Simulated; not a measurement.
**Ru, response to strain**

The reference is Ru in the hcp (Mg type) structure (space group P6_3/mmc, No. 194; a = 2.722 Å, c = 4.294 Å; relaxed with 0.1 eV smearing). Axes: x lies along a and z along c of the hexagonal cell.

Strains are applied to the cell and any free atomic positions relax.

The values are results of plane-wave PAW DFT at the PBE level (unnamed code 420 eV), scalar-relativistic without spin-orbit coupling, not measurements.

Notes on the quantities. energy relative to the base: free energy F; pressure: mean of the normal stresses, compression positive.

```json
[
 {"variant": "base", "energy relative to the base": "0 meV/atom", "pressure": "0.0 GPa", "volume per atom": "13.78 Å³"},
 {"variant": "tensor shear ε_xz = +0.29 %", "energy relative to the base": "+0.3 meV/atom", "pressure": "0.0 GPa", "volume per atom": "13.78 Å³"},
 {"variant": "tensor shear ε_xz = +0.57 %", "energy relative to the base": "+1.0 meV/atom", "pressure": "0.0 GPa", "volume per atom": "13.78 Å³"},
 {"variant": "tensor shear ε_xz = +1.71 %", "energy relative to the base": "+9.2 meV/atom", "pressure": "0.3 GPa", "volume per atom": "13.77 Å³"},
 {"variant": "tensor shear ε_xz = +1.14 %", "energy relative to the base": "…", "pressure": "0.2 GPa", "volume per atom": "13.77 Å³"},
 {"variant": "tensor shear ε_xz = +0.86 %", "energy relative to the base": "+2.3 meV/atom", "pressure": "0.1 GPa", "volume per atom": "13.77 Å³"},
 {"variant": "tensor shear ε_xz = +2.00 %", "energy relative to the base": "+13 meV/atom", "pressure": "0.5 GPa", "volume per atom": "13.77 Å³"},
 {"variant": "tensor shear ε_xz = +1.43 %", "energy relative to the base": "+6.5 meV/atom", "pressure": "0.2 GPa", "volume per atom": "13.77 Å³"}
]
```

What belongs in the blanks?


- tensor shear ε_xz = +1.14 %, energy relative to the base: +4.1 meV/atom

Whether these cells are dynamically stable was not tested. The final runs are not spin-polarised.
